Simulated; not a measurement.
ZrTiB₄ (model structure, Pmmm, No. 47, 6 atoms in the cell)

The numbers are results of r²SCAN (PAW), not measurements.

Numerical settings: plane-wave cutoff 560 eV, 18×16×10 k mesh (along the axes of the cell as run), Fermi–Dirac smearing 0.05 eV, no spin polarisation, scalar-relativistic PAW data made under PBE.

Cell (relaxed at this level):

TiZrB₄ is taken in the orthorhombic space group Pmmm (No. 47), Pearson symbol oP6. Conventional cell: a = 3.102 Å, b = 3.408 Å, c = 5.368 Å, α = β = γ = 90.00°. Ti on 1a sees 12 B at 2.442–2.461 Å and 4 Zr at 3.100 Å and 2 Ti at 3.102 Å and 2 Ti at 3.408 Å. B1 on 2t is surrounded by 3 B at 1.730–1.785 Å and 4 Ti at 2.461 Å and 2 Zr at 2.492 Å. B2 on 2r is surrounded by 3 B at 1.785–1.869 Å and 2 Ti at 2.442 Å and 4 Zr at 2.486 Å. Zr on 1d has 12 B at 2.486–2.492 Å and 4 Ti at 3.100 Å and 2 Zr at 3.102 Å and 2 Zr at 3.408 Å. (Neighbours: up to the widest gap in distance over summed covalent radii, below 1.35, at either atom; cation-cation and far metal-metal contacts left out.)

```
Property          Result
---------------  -------
bulk modulus B0  247 GPa
```

Note: the run has no spin polarisation, so it can have missed a magnetic state; the bulk modulus is −V dP/dV from two relaxed cells at ±2 % in volume; the relaxation could raise the start's symmetry but not lower it, so the cell can be a saddle point.

The computed numbers hold no vibrational or temperature effects.

A model structure was made by putting elements into a prototype or built by hand; it is no filed structure, need not be a known phase, and can be a saddle point held by its symmetry.
